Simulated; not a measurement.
# A Al slab with (111) faces (10 atoms a cell, 10 planes), at the in-plane lattice given

Computed with PBE with D3(BJ) dispersion (plane waves to 420 eV, PAW).

Set-up: 10 atoms; mesh 12x12x1; 0.1 eV smearing; dipole correction on; all atoms relaxed in the fixed cell, from an evenly spaced bulk cut 21.0 Å thick (the whole slab contracts along the normal, so the energy released is not that of the surfaces alone); held to the start's symmetry, so lower structures may exist; no spin, no spin-orbit, no U.

End structure:

```xyz
10
Lattice="2.8638 0.0000 0.0000 1.4319 2.4801 0.0000 0.0000 0.0000 85.0000" Properties=species:S:1:pos:R:3 pbc="T T T"
Al     0.0000     0.0000     8.2815
Al     1.4319     0.8267    10.5901
Al     2.8638     1.6534    12.8484
Al     0.0000     0.0000    15.1168
Al     1.4319     0.8267    17.3897
Al     2.8638     1.6534    19.6547
Al     0.0000     0.0000    21.9276
Al     1.4319     0.8267    24.1960
Al     2.8638     1.6534    26.4543
Al     0.0000     0.0000    28.7629
```

```yaml
work_function_of_the_top_face: 4.04 eV
energy_released_by_relaxation: 0.059 eV
cost: roughly 5 core-minutes
```
